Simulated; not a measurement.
**AlTlF4, element substitutions**

Start from AlTlF$_{4}$ (space group P4/mmm, No. 123; a = 3.650 Å, c = 6.326 Å).

Each row replaces one element on all its sites; cell and atoms are relaxed.

The values are results of PBEsol (PAW, no spin-orbit coupling), earlier PAW set, not measurements.

| change | shortest interatomic distance | band gap | density |
|---|---|---|---|
| base | 178.2 pm | 4.15 eV | 6.06 g/cm³ |
| F → I | 270.8 pm | zero | 4.66 g/cm³ |
| Al → Cr | 187.8 pm | 0.25 eV | 5.96 g/cm³ |
| F → Cl | … | … | … |

Task: What belongs in the blanks?

Result: 
- F → Cl, shortest interatomic distance: 226.2 pm
- F → Cl, band gap: 2.68 eV
- F → Cl, density: 3.79 g/cm³

With I and Tl present, leaving out spin-orbit coupling can change the band edges. No phonon test of stability was made. As relaxed here, AlTlI4, TlCrF4 and AlTlCl4 are hypothetical phases, not in the database extracts checked. No Hubbard U is applied and the magnetic state is the run's own (TlCrF4 ferromagnetic); small cells can't hold the antiferromagnetic order that many such compounds have, so gaps and moments can be off. Spin-polarised in the final run: TlCrF4; the other runs are not. The zero or small gap of AlTlI4 and TlCrF4 can change with the level of theory.
